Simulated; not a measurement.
We consider SrO2 (I4/mmm, No. 139; structure not from a measured cell), described by r²SCAN+rVV10 (PAW).

Numerical settings: plane-wave cutoff 500 eV, 16×16×16 k mesh, Fermi–Dirac smearing 0.05 eV, scalar-relativistic PAW data made under PBE.

Cell (relaxed at this level):

SrO$_{2}$ is taken in the tetragonal space group I4/mmm (No. 139), Pearson symbol tI6. Cell: a = b = 3.524 Å, c = 6.626 Å, α = β = γ = 90.00°. Sr on 2a is surrounded by 10 O at 2.569–2.600 Å. O on 4e is surrounded by 1 O at 1.487 Å and 5 Sr at 2.569–2.600 Å. (Neighbours: up to the widest gap in distance over summed covalent radii, below 1.35, at either atom; cation-cation and far metal-metal contacts left out.)
(The calculation used a cell of 3 atoms; values per cell refer to that cell.)

Problem. What does this level give for the band gap?

Solution. 
- band gap = 3.41 eV (on the SCF k mesh)

Note: the relaxation could not lower the start's symmetry, so the cell can be a saddle point above a distorted one.

Spin–orbit coupling is not included.

Computed values are for the static lattice.
